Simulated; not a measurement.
# Computed paths: interstitial H in TiO2 (Pbca), charge state +1

Defect: interstitial H in TiO2 (Pbca), charge state +1. All values below come from PBE, PAW (plane waves to 420 eV).

96-site cell at the relaxed PBE lattice, the Γ point alone, smearing 0.01 eV, spin-restricted, no finite-size correction. Static, classical nuclei. The charge state is imposed; whether it is stable for some Fermi level was not computed. Sites that were not tried may lie lower.

Barriers: single points on a 2×2×2 k-point mesh shifted by half a step at the bands' geometries.

```
Route                        Start site over the lowest site run (eV)  Hop (Å)  Forward barrier (eV)  Backward barrier (eV)  Neighbours at the start            Neighbours at the saddle  Saddle order  Forward, on the band's own sampling (eV)
---------------------------  ----------------------------------------  -------  --------------------  ---------------------  -----------------------  ----------------------------------  ------------  ----------------------------------------
a direct jump of one H atom                                      0.00     1.19                  0.59                   0.50              O at 0.98 Å  O at 1.23, O at 1.26; Ti at 2.08 Å  inconclusive                                      0.58
a direct jump of one H atom                                      0.00     1.16                  0.63                   0.57              O at 0.98 Å              O at 1.27, O at 1.28 Å   first order                                      0.63
a direct jump of one H atom                                      0.00     2.16                  0.64                   0.55              O at 0.98 Å  O at 1.21, O at 1.27; Ti at 2.07 Å  inconclusive                                      0.64
a direct jump of one H atom                                      0.07     2.22                  1.03                   1.01   O at 0.99, O at 2.01 Å  O at 1.27, O at 1.29; Ti at 1.98 Å  inconclusive                                      1.03
```

Paths come from CI-NEB runs.  

The whole set of runs took very roughly 5 core-hours.
